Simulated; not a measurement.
Take MoS₂ (space group R3m, No. 160; layered, stacked along the Cartesian z axis) as the base.

```yaml
crystal:
  lattice:
    - [1.58770, 0.91666, 6.19534]
    - [-1.58770, 0.91666, 6.19534]
    - [0.00000, -1.83332, 6.19534]
  atoms:
    - { symbol: Mo, position: [0.00000, 0.00000, 0.00000] }
    - { symbol: S, position: [0.75029, 0.75029, 0.75029] }
    - { symbol: S, position: [0.58300, 0.58300, 0.58300] }
```

All numbers come from an electronic-structure code, r2SCAN+rVV10, PAW, cutoff 500 eV, scalar-relativistic without spin-orbit coupling, earlier PAW set.

Carriers are added at fixed cell, with the atoms relaxed, and with a uniform background; the Fermi–Dirac width is that of 300 K.

One change was made to it. Results:

```csv
quantity,base,after
Fermi level relative to the doped band's edge (positive inside the band; to 0.05 eV),–,+0.30 eV
gap between the host's bands,1.02 eV,1.00 eV
gap character,"indirect, T → k = (0.143, 0.476, -0.190) in the run's primitive reciprocal basis","indirect, T → Γ–S₀ (56 % along)"
```

Q: Which change produced these results?
A. holes 5.0×10^21 cm⁻³
B. holes 7.0×10^21 cm⁻³
C. electrons 5.0×10^21 cm⁻³
D. holes 2.0×10^21 cm⁻³

A: C, electrons 5.0×10^21 cm⁻³. For comparison, the Fermi level from band edge in the other runs: holes 7.0×10^21 cm⁻³ gives +1.05 eV; holes 2.0×10^21 cm⁻³ gives +0.70 eV; holes 5.0×10^21 cm⁻³ gives +0.95 eV.

Carriers are added with a uniform compensating background; total energy and stress of such cells depend on the potential's zero and are not compared; many-body gap narrowing is missing at this level. No phonon test of stability was made.
